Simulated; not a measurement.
## Worked example: self-consistent single point of Mg2Sn (Fd-3m, 6 atoms in the cell) in the unnamed code

Computed with LDA (PW92), default PAW files made with PBE (plane waves; the unnamed code).

The input file:

Unnamed-code input:
```yaml
# Mg2Sn
crystal:
  lattice:
    - [0.000000, 4.153279, 4.153279]
    - [4.153279, 0.000000, 4.153279]
    - [4.153279, 4.153279, 0.000000]
  atoms:
    - { symbol: Mg, position: [0.625000, 0.625000, 0.625000] }
    - { symbol: Mg, position: [0.125000, 0.625000, 0.625000] }
    - { symbol: Mg, position: [0.625000, 0.625000, 0.125000] }
    - { symbol: Mg, position: [0.625000, 0.125000, 0.625000] }
    - { symbol: Sn, position: [0.000000, 0.000000, 0.000000] }
    - { symbol: Sn, position: [0.250000, 0.250000, 0.250000] }
basis:
  ecutwfc: 420.0 eV
kpoints:
  mp_grid:
    grid: [7, 7, 7]
hamiltonian:
  xc: lda
  pseudopotentials:
    kind: paw
scf:
  occupations:
    method: gaussian
    width: 0.1 eV
output:
  forces: true
  eigenvalues: true
  stress: true
```

The program printed (abridged):

```
WARN dft: RAYON_NUM_THREADS=1 ignored (pool sized by the plan → 1); use --threads N
Pseudopotentials: kind: paw
Pseudopotential: Mg, paw, valence charge 10
Pseudopotential: Sn, paw, valence charge 14
Crystal: 6 atoms, lattice volume = 143.286 Å³
Basis set: ecut = 420 eV, 2741 PW (Γ)
Bands: 41, of which v1, the nominal top of the filled ones, is band 34 counted from 1 (33 counted from 0)
Symmetry: 48 space group operations
Space group: Fd-3m (ITA 227), of the structure as read, at distance tolerance 5.2e-5 Å
k-points: 20 of 343
PAW frozen core: Mg, regenerated for the run's functional, and the local potential with it
PAW frozen core: Sn, regenerated for the run's functional, and the local potential with it
Initial density: superposition of atomic densities (neutral atoms: chi_scale 0, normalization atom), corrected by the library's trained network
Initial wavefunctions: pseudopotential atomic-orbital guess
Eigensolver: davidson
Functional: x = slater, c = lda
SCF iter   1: F=—  HF=-19365.397186 eV  |F-HF|=—  |Δ(HF+E_count)|=         —  Δρ=6.82e-3  dr2=4.00e-2  ethr=1.77e-3  ⟨swp⟩=8.3  Hψ=3655  notcnv=0
all-band conjugate gradients solve this SCF's bands
preconditioner: auto → Kerker (q_TF=auto, 2.410 Å⁻¹)
SCF iter   2: F=—  HF=-19365.375040 eV  |F-HF|=—  |Δ(HF+E_count)|=   2.21e-2  Δρ=2.90e-3  dr2=1.10e-2  ethr=5.88e-5  ⟨swp⟩=2.2  Hψ=1524  notcnv=0  defer=1
SCF iter   3: F=—  HF=-19365.371730 eV  |F-HF|=—  |Δ(HF+E_count)|=   3.31e-3  Δρ=7.72e-4  dr2=1.36e-3  ethr=1.62e-5  ⟨swp⟩=3.0  Hψ=1507  notcnv=0  defer=1
SCF iter   4: F=—  HF=-19365.371401 eV  |F-HF|=—  |Δ(HF+E_count)|=   3.29e-4  Δρ=1.40e-4  dr2=2.60e-5  ethr=1.99e-6  ⟨swp⟩=2.0  Hψ=959  notcnv=0  defer=1
SCF iter   5: F=—  HF=-19365.371394 eV  |F-HF|=—  |Δ(HF+E_count)|=   6.72e-6  Δρ=4.27e-5  dr2=2.07e-6  ethr=3.82e-8  ⟨swp⟩=2.0  Hψ=1167  notcnv=0  defer=1
SCF iter   6: F=—  HF=-19365.371393 eV  |F-HF|=—  |Δ(HF+E_count)|=   1.69e-6  Δρ=1.27e-5  dr2=3.25e-7  ethr=3.04e-9  ⟨swp⟩=2.0  Hψ=1159  notcnv=0  defer=1
SCF iter   7: F=-19365.371393 eV  HF=-19365.371393 eV  |F-HF|=1.84e-8  |Δ(HF+E_count)|=   7.45e-8  Δρ=2.65e-6  dr2=2.26e-8  ethr=1.47e-10  ⟨swp⟩=9.1  Hψ=3498  notcnv=0
SCF 1 converged in 7 iterations: F = -19365.371393 eV  dr2 = 2.26e-8
SCF converged after 7 iterations
Free energy (F): -19365.371393 eV
Harris-Foulkes:  -19365.371393 eV  (|F-HF|=1.84e-8)
Internal energy: -19365.351324 eV  (E = F + TS)
E sigma→0 (E₀):  -19365.361358 eV
Entropy (-TS):   -0.020069 eV (-3.345 meV/atom)
Fermi energy:    7.673434 eV
--- Per-component energies (eV) ---
  E_band       = -1603.173320
  E_kinetic    = 675.773655
  E_local      = -8124.475192  (includes V_loc(G=0)·N_el)
  E_nonlocal   = 329.873614
  E_hartree    = 3341.020916
  E_xc         = -871.608008
  E_vxc        = -344.668368  (∫ρ·V_xc dr)
  E_paw        = -9072.614037  (= ΣΔE_a)
  E_vpaw       = -821.711991  (= ΣTr[D̂ρ^β])
  E_aug_tail   = -0.000002  (compensation charges beyond the density's cutoff)
  E_ewald      = -5644.773983
  E_core_change = 1.451714  (= ΣΔE_core)
  E_smearing   = -0.020069  (= −TS)
  E_closure    = 0.000000  (closes the sum)
  Σ components = -19365.371393   (vs F -19365.371393, Δ=0.00e0)
--- Forces (eV/Å), atoms counted from 1 ---
  atom   1  Mg     0.00000000    -0.00000000     0.00000000
   [... zero for the other atoms too ...]
  max |Σ_I F_I| component: 4.63e-18 eV/Å
--- Stress (GPa, compression-positive) ---
       -2.515150      -0.000000      -0.000000
       -0.000000      -2.515150       0.000000
       -0.000000      -0.000000      -2.515150
  P = ⅓ Tr σ = -2.5151 GPa (-25.151 kbar)
  The stress holds the Pulay correction. Without it, at fixed plane waves, as pw.x and ABINIT print it: P = -2.5250 GPa
--- Band table (eV; the first three rows and the last of 20) ---
  k-point 0: bands = ["-67.9338", "-67.9272", "-67.9272", "-67.9272", "-35.3904", "-35.3759", "-35.3759", "-35.3759", "-35.3710", "-35.3710", "-35.3481", "-35.3481", "-35.3481", "-35.3233", "-35.3233", "-35.3233", "-13.6693", "-13.6693", "-13.6693", [...]
  k-point 1: bands = ["-67.9336", "-67.9274", "-67.9272", "-67.9272", "-35.3883", "-35.3752", "-35.3751", "-35.3751", "-35.3704", "-35.3704", "-35.3492", "-35.3492", "-35.3481", "-35.3262", "-35.3237", "-35.3237", "-13.6715", "-13.6715", "-13.6686", [...]
  k-point 2: bands = ["-67.9330", "-67.9281", "-67.9272", "-67.9272", "-35.3841", "-35.3738", "-35.3738", "-35.3718", "-35.3679", "-35.3679", "-35.3522", "-35.3522", "-35.3481", "-35.3339", "-35.3245", "-35.3245", "-13.6732", "-13.6732", "-13.6669", [...]
  k-point 19: bands = ["-67.9310", "-67.9301", "-67.9272", "-67.9272", "-35.3742", "-35.3698", "-35.3690", "-35.3687", "-35.3630", "-35.3621", "-35.3574", "-35.3544", "-35.3520", "-35.3484", "-35.3285", "-35.3271", "-13.6782", "-13.6768", [...]
```

The run converged in 7 iterations.

This cell is a cubic Laves-type (MgCu2-type) arrangement of Mg2Sn, not the antifluorite (Fm-3m) structure that the compound has at ambient conditions, so its energy and bands aren't those of ordinary Mg2Sn. It comes from a database of computed structures, without a prior relaxation at this level. Its lattice was rescaled by up to half a per cent. The unnamed code's pressure includes its estimate of the finite-basis (Pulay) stress.
